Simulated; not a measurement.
The parent structure is a 15-atom supercell of MoSi2 (space group I4/mmm, No. 139; a = 3.2169 Å, c = 7.8730 Å) at its relaxed geometry.

(Cell as relaxed with PBE.)

Levels (PAW): PBE (420 eV, no spin-orbit coupling); r2SCAN (500 eV, without spin-orbit coupling).

Each level relaxes its own structure.

Perturbation: a neutral Pb on a Si site, atoms relaxed at fixed cell, starting from a slightly rattled geometry.

| quantity | PBE | r2SCAN |
|---|---|---|
| pressure | 13.4 GPa | 14.2 GPa |
| largest displacement of a host atom from its site in the perfect cell | 0.11 Å | 0.11 Å |

PBE's pressure lies 0.8 GPa below r2SCAN's; the two agree on the largest displacement of a host atom from its site in the perfect cell. Neither level is exact; r2SCAN is the comparison here, not a measurement.

The supercell is small and neutral, with no finite-size correction: defects see their images.
